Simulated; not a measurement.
Consider BAs in the zinc blende structure (space group F-43m, No. 216).

```
CELL_PARAMETERS angstrom
      0.00000     2.38386     2.38386
      2.38386     0.00000     2.38386
      2.38386     2.38386     0.00000
ATOMIC_POSITIONS crystal
  As 0.75000 0.75000 0.75000
  B  0.00000 0.00000 0.00000
```

Level of theory: PBEsol (PAW; 420 eV plane waves; without spin-orbit coupling), earlier PAW set.

Before the change:

```
Property                        Value
---------  --------------------------
Band gap                      1.08 eV
Hole mass  0.22, 0.23, 0.23 mₑ (at Γ)
```

One thing is altered: an isotropic linear strain of +1.55 %; the atoms relax in the strained cell.

Q: How does this affect the band gap and hole mass?

A: The band gap increases by 0.05 eV (1.08 eV → 1.13 eV); the hole mass (degenerate bands, along [100]) goes from 0.22, 0.23, 0.23 mₑ (at Γ) to 0.20, 0.24, 0.24 mₑ (at Γ).

Effective masses come from finite differences of ±0.01 Å⁻¹. Whether these cells are dynamically stable was not tested.
